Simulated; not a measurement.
```
CELL_PARAMETERS angstrom
      3.00776     0.00000     0.00000
      0.00000     3.00776     0.00000
      0.00000     0.00000    27.69307
ATOMIC_POSITIONS crystal
  Zn 0.00000 0.00000 0.00134
  O  0.50000 0.50000 0.99153
  Zn 0.50000 0.50000 0.08388
  O  0.00000 0.00000 0.07921
  Zn 0.00000 0.00000 0.16455
  O  0.50000 0.50000 0.16342
  Zn 0.50000 0.50000 0.24497
  O  0.00000 0.00000 0.24610
  Zn 0.00000 0.00000 0.32564
  O  0.50000 0.50000 0.33031
  Zn 0.50000 0.50000 0.40819
  O  0.00000 0.00000 0.41799
  Ta 0.00000 0.00000 0.49910
  N  0.50000 0.50000 0.48935
  Ta 0.50000 0.50000 0.57211
  N  0.00000 0.00000 0.58564
  Ta 0.00000 0.00000 0.66873
  N  0.50000 0.50000 0.65495
  Ta 0.50000 0.50000 0.74079
  N  0.00000 0.00000 0.75457
  Ta 0.00000 0.00000 0.83742
  N  0.50000 0.50000 0.82388
  Ta 0.50000 0.50000 0.91042
  N  0.00000 0.00000 0.92017
```

The numbers are results of PBE (plane waves to 420 eV, PAW), not measurements. Spin–orbit coupling is left out; the runs are not spin-polarised. Its k-point mesh 12×12×2, Fermi–Dirac width 0.05 eV.

Problem. This cell holds two materials in layers. Name them, and give its band alignment.

Solution. A (001) superlattice of 6 layers of ZnO and 6 of TaN (both in the rock salt type), in-plane lattice that of MgO; the cell holds Zn6O6Ta6N6 (neither need be stable in this type; on relaxing, Ta and N in each TaN plane move apart along the normal, in alternating directions from plane to plane, so the TaN layers are strongly buckled, not ideal rock salt). TaN is a metal, and barriers are from its Fermi level to the edges of the other layer.
The strain of bulk ZnO held on this lattice, in plane and along the normal comes out as -1.76 %, then +2.43 %. The strain of bulk TaN held on this lattice, in plane and along the normal is -3.71 %, then +2.24 % and the hole barrier (PBE) is 2.55 eV. That is more than the PBE gap of the strained ZnO (0.70 eV), so the Fermi level lies inside ZnO's conduction band: electrons spill from TaN into ZnO, there is no barrier for electrons, and the alignment holds for these thin, charged layers, not for a contact to insulating ZnO. PBE's too small gap favours this spill.
